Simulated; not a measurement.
A structure of (Al,Mg,Si)N alloy cell Al6MgN8Si (wurtzite start) off equilibrium:

```
CELL_PARAMETERS angstrom
      1.56860    -8.15274    -5.03021
     -1.56856     8.15197    -5.02896
      7.84276     2.71781     5.02975
ATOMIC_POSITIONS crystal
  Al 0.58591 0.24702 0.33242
  Al 0.33415 0.37581 0.20962
  Al 0.83524 0.87493 0.20994
  Si 0.33233 0.87497 0.71218
  Mg 0.57937 0.49878 0.58279
  Al 0.08340 0.00000 0.58438
  Al 0.33023 0.62326 0.45348
  Al 0.82981 0.12324 0.45512
  Al 0.08242 0.74897 0.33645
  Al 0.57917 0.99693 0.08072
  Al 0.33475 0.12672 0.95813
  Si 0.58253 0.75096 0.83835
  Al 0.08239 0.24852 0.83291
  Si 0.84015 0.37317 0.70708
  Al 0.08450 0.49945 0.08274
  Mg 0.83080 0.62661 0.95898
  Al 0.17291 0.00305 0.17308
  Mg 0.91655 0.12434 0.04081
  Al 0.41810 0.62493 0.04235
  Al 0.91858 0.62584 0.54287
  Al 0.16725 0.25066 0.41790
  Al 0.66497 0.75008 0.41449
  Al 0.91534 0.37733 0.28964
  Al 0.41328 0.87359 0.28891
  Al 0.66488 0.49848 0.16708
  Si 0.16713 0.74887 0.91623
  Al 0.91272 0.87567 0.78771
  Al 0.16917 0.50097 0.66482
  Al 0.67308 0.00333 0.66791
  Mg 0.41868 0.12607 0.54197
  Al 0.67080 0.25583 0.91822
  Al 0.41263 0.37196 0.79191
  N  0.39764 0.05600 0.32022
  N  0.15788 0.18896 0.21793
  N  0.64167 0.68489 0.20629
  N  0.15826 0.69725 0.72212
  N  0.37652 0.30693 0.58899
  N  0.89176 0.80525 0.58149
  N  0.14158 0.43970 0.45968
  N  0.64021 0.93584 0.45641
  N  0.89200 0.56029 0.33746
  N  0.37789 0.80381 0.07078
  N  0.14303 0.92008 0.95136
  N  0.39790 0.57064 0.83280
  N  0.89416 0.05808 0.81850
  N  0.67655 0.20383 0.72232
  N  0.89324 0.32545 0.08632
  N  0.62700 0.42060 0.95843
  N  0.47702 0.30692 0.16658
  N  0.22708 0.43602 0.03789
  N  0.70116 0.91223 0.03230
  N  0.22204 0.91581 0.55669
  N  0.47016 0.56825 0.40537
  N  0.97225 0.05856 0.41783
  N  0.22495 0.68624 0.29018
  N  0.72599 0.18049 0.28552
  N  0.98986 0.82366 0.18496
  N  0.46933 0.04914 0.90469
  N  0.22289 0.18107 0.79328
  N  0.47120 0.81291 0.67803
  N  0.97701 0.31546 0.66626
  N  0.74785 0.42796 0.55065
  N  0.99215 0.55846 0.90032
  N  0.71857 0.70888 0.79718
```

Method: PBE (plane waves to 420 eV, PAW). Scalar-relativistic, without spin–orbit coupling. Its k-point mesh 3×3×3, Fermi–Dirac width 0.01 eV.

Question: What forces act on the atoms (eV/Å, in the order given), and what is the pressure?

Answer: 
| atom | Fx | Fy | Fz |
|---|---|---|---|
| Al1 | 0.000 | -0.015 | -0.005 |
| Al2 | -0.040 | 0.068 | -0.064 |
| Al3 | -0.088 | -0.009 | 0.049 |
| Si4 | 0.220 | -0.033 | 0.086 |
| Mg5 | 0.017 | 0.137 | -0.033 |
| Al6 | 0.074 | 0.002 | -0.092 |
| Al7 | -0.021 | -0.053 | -0.022 |
| Al8 | 0.026 | -0.065 | -0.094 |
| Al9 | -0.075 | -0.054 | -0.023 |
| Al10 | -0.110 | -0.082 | -0.037 |
| Al11 | -0.045 | -0.065 | -0.101 |
| Si12 | -0.094 | 0.115 | 0.019 |
| Al13 | 0.043 | -0.015 | -0.042 |
| Si14 | 0.062 | -0.073 | -0.256 |
| Al15 | 0.074 | -0.094 | -0.070 |
| Mg16 | 0.042 | 0.090 | -0.113 |
| Al17 | 0.082 | 0.028 | 0.035 |
| Mg18 | -0.068 | 0.042 | -0.165 |
| Al19 | -0.196 | 0.076 | -0.176 |
| Al20 | 0.002 | 0.028 | -0.126 |
| Al21 | 0.116 | -0.147 | -0.076 |
| Al22 | 0.073 | 0.018 | -0.088 |
| Al23 | 0.026 | -0.055 | -0.071 |
| Al24 | 0.106 | 0.108 | -0.077 |
| Al25 | -0.061 | -0.036 | -0.131 |
| Si26 | -0.097 | -0.196 | -0.267 |
| Al27 | -0.066 | 0.074 | 0.076 |
| Al28 | 0.086 | -0.028 | -0.051 |
| Al29 | 0.017 | 0.060 | -0.224 |
| Mg30 | -0.013 | 0.070 | -0.180 |
| Al31 | 0.013 | -0.014 | -0.088 |
| Al32 | -0.049 | -0.155 | -0.149 |
| N33 | 0.123 | 0.142 | 0.208 |
| N34 | -0.050 | 0.035 | 0.152 |
| N35 | 0.198 | -0.084 | 0.100 |
| N36 | 0.071 | 0.212 | 0.003 |
| N37 | -0.076 | -0.112 | 0.040 |
| N38 | -0.052 | 0.173 | 0.240 |
| N39 | -0.259 | -0.113 | 0.080 |
| N40 | -0.127 | -0.077 | 0.120 |
| N41 | -0.174 | -0.021 | 0.116 |
| N42 | 0.083 | 0.123 | 0.151 |
| N43 | 0.038 | 0.066 | 0.285 |
| N44 | 0.084 | -0.313 | 0.079 |
| N45 | 0.142 | -0.050 | 0.213 |
| N46 | -0.060 | 0.070 | 0.069 |
| N47 | -0.025 | -0.050 | 0.175 |
| N48 | -0.048 | 0.055 | -0.154 |
| N49 | 0.282 | 0.183 | 0.087 |
| N50 | 0.051 | -0.188 | 0.260 |
| N51 | 0.070 | -0.029 | -0.212 |
| N52 | -0.011 | -0.150 | -0.270 |
| N53 | 0.012 | -0.209 | 0.219 |
| N54 | -0.126 | 0.010 | 0.038 |
| N55 | -0.007 | 0.110 | 0.058 |
| N56 | -0.065 | -0.013 | -0.080 |
| N57 | 0.057 | -0.046 | 0.073 |
| N58 | -0.061 | -0.074 | -0.097 |
| N59 | -0.040 | 0.273 | 0.034 |
| N60 | 0.109 | 0.079 | -0.046 |
| N61 | 0.011 | 0.090 | 0.159 |
| N62 | 0.039 | 0.131 | 0.142 |
| N63 | -0.242 | 0.191 | 0.207 |
| N64 | 0.001 | -0.141 | 0.107 |

Pressure: 0.20 GPa.
